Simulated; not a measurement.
Response to strain in PtS2

Start from PtS2 in the CdI2 type structure (space group P-3m1, No. 164; layered, stacked along the Cartesian z axis).

```
PtS2
1.0
    3.58364     0.00000     0.00000
   -1.79182     3.10352     0.00000
    0.00000     0.00000     4.65679
Pt S
1 2
Direct
  0.00000   0.00000   0.00000
  0.66667   0.33333   0.25897
  0.33333   0.66667   0.74103
```

Cartesian axes are those of the cell as printed.

Strains are applied to the cell and any free atomic positions relax; under biaxial strain the out-of-plane vector relaxes too.

Method: PBE-D3(BJ) (PAW, no spin-orbit coupling).

Notes on the quantities. pressure: mean of the normal stresses, compression positive.

```tsv
change	pressure	band gap	shortest interatomic distance
base	0.0 GPa	zero	2.395 Å
biaxial strain −3.00 %, plane normal [001], relaxed out of plane	4.7 GPa	0.39 eV	2.374 Å
biaxial strain −2.00 %, plane normal [001], relaxed out of plane	3.2 GPa	0.25 eV	2.380 Å
biaxial strain −1.50 %, plane normal [001], relaxed out of plane	2.4 GPa	0.20 eV	2.384 Å
biaxial strain +0.50 %, plane normal [001], relaxed out of plane	-0.8 GPa	zero	2.399 Å
biaxial strain +1.00 %, plane normal [001], relaxed out of plane	-1.6 GPa	zero	2.403 Å
biaxial strain +1.50 %, plane normal [001], relaxed out of plane	-2.4 GPa	zero	2.408 Å
biaxial strain +2.00 %, plane normal [001], relaxed out of plane	-3.2 GPa	zero	2.412 Å
biaxial strain +2.50 %, plane normal [001], relaxed out of plane	-4.0 GPa	zero	2.417 Å
biaxial strain +3.00 %, plane normal [001], relaxed out of plane	-4.7 GPa	zero	2.421 Å
```

With Pt present, leaving out spin-orbit coupling can change the band edges. Stability against distortions was not tested. All final runs are without spin polarisation. The zero or small gap of PtS2 can change with the level of theory.
